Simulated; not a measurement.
The starting structures come from a database of crystals and need not be the phases stable at ambient conditions.

 Where the default PAW files enter, the runs use the earlier of the program's two default sets.

By LDA and PBEsol, the system below comes out a metal.

```xyz
6
Lattice="4.5500 0.0000 0.0000 0.0000 4.5500 0.0000 2.2750 -2.2750 3.2174" Properties=species:S:1:pos:R:3 pbc="T T T"
Co     4.5500     2.2750     1.6087
Co     0.0000     0.0000     0.0000
Co     2.2750     1.1375     0.8043
Co     3.4125     0.0000     2.4130
Co     2.2750     3.4125     0.8043
Co     5.6876     0.0000     2.4130
```

Space group of this cell: Fd-3m. The cell is taken as given; by PBEsol its mean pressure is -2.4 GPa.

Signs of the converged moments (0: under 0.4 μB), in the order of the atoms: + + + + + +.

The current runs along the normal of the first two printed vectors, the (001) plane. All runs by the program, plane waves and PAW, without spin-orbit coupling; the base is PBEsol.

```csv
run,mean pressure (GPa),"G/A, both spins (10¹⁵ S/m²)"
base,-2.4,1.03
all lengths scaled by 0.98,11.9,(withheld)
lda in place of pbesol,-10.6,1.03
"lengths across the current scaled by 0.98, ions clamped",6.8,(withheld)
"lengths along the current scaled by 0.97, ions clamped",4.4,1.03
```

Task: Complete the blanks.

Result: 
- all lengths scaled by 0.98, G/A, both spins (10¹⁵ S/m²): 1.08
- lengths across the current scaled by 0.98, ions clamped, G/A, both spins (10¹⁵ S/m²): 1.06
